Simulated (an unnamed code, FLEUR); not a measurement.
A FLEUR input for a self-consistent single point of HfBe2 (P6/mmm, 3 atoms in the cell) (DFT, LDA (Perdew-Zunger), all-electron FLAPW (FLEUR), scalar-relativistic valence):

Input of the input generator:

```
HfBe2 crystal
&input film=f /
1.0000000000 0.0000000055 0.0000000000
-0.5000000048 0.8660254010 0.0000000000
0.0000000000 0.0000000000 0.8387247731
6.9993753230
1.0 1.0 1.0

3
72 0.0000000000 0.0000000000 0.0000000000
4 0.3333333333 0.6666666667 0.5000000000
4 0.6666666667 0.3333333333 0.5000000000

&comp jspins=1 /
&exco xctyp='pz' /
&kpt div1=10 div2=10 div3=10 gamma=t /
&end /
```

```xml
<?xml version="1.0" encoding="UTF-8" standalone="no"?>
<fleurInput fleurInputVersion="0.39">
   <comment>
      HfBe2 crystal                                                                                       
   </comment>
   <calculationSetup>
      <cutoffs Kmax="4.3" Gmax="17.2" GmaxXC="17.2" numbands="0"/>
      <scfLoop itmax="60" minDistance="0.00001" maxIterBroyd="15" imix="Anderson" alpha="0.05" precondParam="0.0" spinf="2.0"/>
      <coreElectrons ctail="T" frcor="F" kcrel="0" coretail_lmax="0"/>
      <xcFunctional name="pz" relativisticCorrections="F"/>
      <magnetism jspins="1"/>
      <soc l_soc="F" theta="0.0" phi="0.0" spav="F"/>
      <expertModes spex="0" secvar="F"/>
      <geometryOptimization l_f="T" forcealpha="1.0" forcemix="BFGS" epsdisp="0.00001" epsforce="0.00001"/>
      <ldaU l_linMix="F" mixParam="0.05" spinf="1.0"/>
   </calculationSetup>
   <cell>
      <bzIntegration valenceElectrons="30.0" mode="gauss" fermiSmearingEnergy="0.00183747">
         <kPointListSelection listName="default-1"/>
         <!-- k-points included here -->
         <xi:include xmlns:xi="http://www.w3.org/2001/XInclude" href="kpts.xml"> </xi:include>
      </bzIntegration>
      <!-- symmetry operations included here -->
      <xi:include xmlns:xi="http://www.w3.org/2001/XInclude" href="sym.xml"> </xi:include>
      <bulkLattice scale="1.0">
         <bravaisMatrix>
            <row-1>    6.9993753229999998     0.0000000384965643     0.0000000000000000</row-1>
            <row-2>   -3.4996876950970011     6.0616368208505795     0.0000000000000000</row-2>
            <row-3>    0.0000000000000000     0.0000000000000000     5.8705494796249145</row-3>
         </bravaisMatrix>
      </bulkLattice>
   </cell>
   <atomSpecies>
      <species name="Hafnium (Hf)" element="Hf" atomicNumber="72">
         <mtSphere radius="2.63" gridPoints="925" logIncrement="0.014"/>
         <atomicCutoffs lmax="10" lnonsphr="8"/>
         <electronConfig flipSpins="F">
            <coreConfig>(1s1/2) (2s1/2) (2p1/2) (2p3/2) (3s1/2) (3p1/2) (3p3/2) (4s1/2) (3d3/2) (3d5/2) (4p1/2) (4p3/2) (4d3/2) (4d5/2)</coreConfig>
            <valenceConfig>(5s1/2) (5p1/2) (5p3/2) (6s1/2) (4f5/2) (4f7/2) (5d3/2) (5d5/2)</valenceConfig>
            <stateOccupation state="(5d3/2)" spinUp="0.4" spinDown="0.4"/>
            <stateOccupation state="(5d5/2)" spinUp="0.6" spinDown="0.6"/>
         </electronConfig>
         <energyParameters s="6" p="6" d="5" f="5"/>
         <lo type="SCLO" l="0" n="5" eDeriv="0"/>
         <lo type="SCLO" l="1" n="5" eDeriv="0"/>
         <lo type="SCLO" l="3" n="4" eDeriv="0"/>
      </species>
      <species name="Beryllium (Be)" element="Be" atomicNumber="4">
         <mtSphere radius="1.88" gridPoints="665" logIncrement="0.015"/>
         <atomicCutoffs lmax="8" lnonsphr="6"/>
         <electronConfig flipSpins="F">
            <coreConfig>(1s1/2)</coreConfig>
            <valenceConfig>(2s1/2)</valenceConfig>
         </electronConfig>
         <energyParameters s="2" p="2" d="3" f="4"/>
      </species>
   </atomSpecies>
   <atomGroups>
      <atomGroup species="Hafnium (Hf)">
         <relPos label="                   1">.0000000000 .0000000000 .0000000000</relPos>
         <force calculate="T" relaxXYZ="TTT"/>
      </atomGroup>
      <atomGroup species="Beryllium (Be)">
         <relPos label="                   2">1.000/3.000 -1.000/3.000 1.000/2.000</relPos>
         <relPos label="                   3">-1.000/3.000 1.000/3.000 1.000/2.000</relPos>
         <force calculate="T" relaxXYZ="TTT"/>
      </atomGroup>
   </atomGroups>
   <output dos="F" band="F" slice="F">
      <checks vchk="F" cdinf="F"/>
      <bandDOS minEnergy="-.5*Htr" maxEnergy="0.5*Htr" sigma="0.015" storeEVData="T"/>
      <vacuumDOS vacdos="F" integ="F" star="F" nstars="0" locx1="0.0" locy1="0.0" locx2="0.0" locy2="0.0" nstm="0" tworkf="0.0"/>
      <unfoldingBand unfoldBand="F" supercellX="1" supercellY="1" supercellZ="1"/>
      <plotting iplot="0" polar="F">
         <plot TwoD="T" vec1="  1.0  0.0  0.0" vec2="  0.0  1.0  0.0" vec3="  0.0  0.0  1.0" zero="  0.0  0.0  0.0" file="plot"/>
      </plotting>
      <chargeDensitySlicing numkpt="0" minEigenval="0.0" maxEigenval="0.0" nnne="0" pallst="F"/>
      <specialOutput eonly="F"/>
      <magneticCircularDichroism mcd="F" energyLo="-10.0" energyUp="0.0"/>
   </output>
  <!-- We include the file relax.xml here to enable relaxations (see documentation) -->
  <xi:include xmlns:xi="http://www.w3.org/2001/XInclude" href="relax.xml"> <xi:fallback/> </xi:include>
</fleurInput>
```

Question: Give the unnamed-code input for the same structure, mesh, smearing and functional.

Answer: This is the input that was run; spellings and numerical settings could be chosen otherwise.

Unnamed-code input:
```yaml
crystal:
  lattice:
    - [3.703910, 0.000000, 0.000000]
    - [-1.851955, 3.207680, 0.000000]
    - [0.000000, 0.000000, 3.106561]
  atoms:
    - { symbol: Hf, position: [0.000000, 0.000000, 0.000000] }
    - { symbol: Be, position: [0.333333, 0.666667, 0.500000] }
    - { symbol: Be, position: [0.666667, 0.333333, 0.500000] }
kpoints:
  mp_grid: { grid: [10, 10, 10] }
hamiltonian:
  xc: lda
  pseudopotentials: { paw: { folder: ./paw }, kind: paw }
scf:
  occupations: { method: gaussian, width: 0.05 eV }
output:
  forces: true
  eigenvalues: true
  stress: true
```

Basis settings and potentials, where a program has them, do not carry over. This input uses DFT, LDA (PW92), plane waves, PAW files made with PBE. LDA parametrisations can differ slightly between programs.

The starting cell comes from a database of computed structures (which also holds hypothetical and non-ambient phases and stackings), without a prior relaxation at this level. For this run, on top of that: lattice scaled by 0.98.
